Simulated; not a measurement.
Band offset of Si/GaP (110) on Si by the potential line-up, from a (110) superlattice of 7 layers of Si and 7 of GaP (both in the zinc blende type), in-plane lattice that of Si strained by +1 %; the cell holds Si14Ga7P7. Offsets are the edge of GaP less that of Si.

Methods: PBE (plane waves to 420 eV, PAW); HSE06 (plane waves to 420 eV, PAW); HSE06 with spin-orbit coupling (plane waves to 420 eV, PAW). Geometries and values that name no level are of the first. Values not marked SOC have no spin–orbit coupling; PBE gaps are too small against experiment. Its k-point mesh 6×5×1, Fermi–Dirac width 0.01 eV. HSE06 ran on meshes of its own (4×3×1, 5×4×5, 4×3×5, 4×3×4); its edges and gaps are taken over the mesh and over extra points off it, mostly where PBE has its edges.

```tsv
quantity (eV)	Si	GaP
valence edge over the bulk's mean potential (HSE06)	4.265	2.902
conduction edge over the same (HSE06)	5.363	5.214
```

In the superlattice the mean electrostatic potential energy in GaP lies +0.909 eV against that in Si (PBE).

Problem. Work out the offsets and the type of alignment.

Solution. Valence: 2.902 − (4.265) + (+0.909) ≈ -0.5 eV. Conduction: 5.214 − (5.363) + (+0.909) = +0.76 eV. The junction is type I (straddling).
